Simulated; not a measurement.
## WC: C → Pb

Consider WC (space group P-6m2, No. 187; a = 2.898 Å, c = 2.828 Å).

Perturbation: every C is replaced by Pb, then cell and atoms are relaxed.

Method: PBEsol, no spin-orbit coupling. Settings: 17×17×11 k-points, 0.05 eV Fermi–Dirac smearing, for the changed cell.

The density increases by 0.85 g/cm³ (15.81 g/cm³ → 16.66 g/cm³) and the lattice parameter a goes up by 0.280 Å (2.898 Å → 3.178 Å). The c/a ratio rises by 0.426 (0.976 → 1.402) and the space group is still P-6m2 (No. 187). The shortest interatomic distance goes up by 0.695 Å to 2.886 Å and the band gap is still zero.

Stability against distortions was not tested. As relaxed here, PbW is a hypothetical phase, not in the database extracts checked. All final runs are without spin polarisation. PbW changed shape or symmetry markedly on relaxing and may have left the parent's structure type. PbW has a high density of states at the Fermi level and may be magnetic at this level.
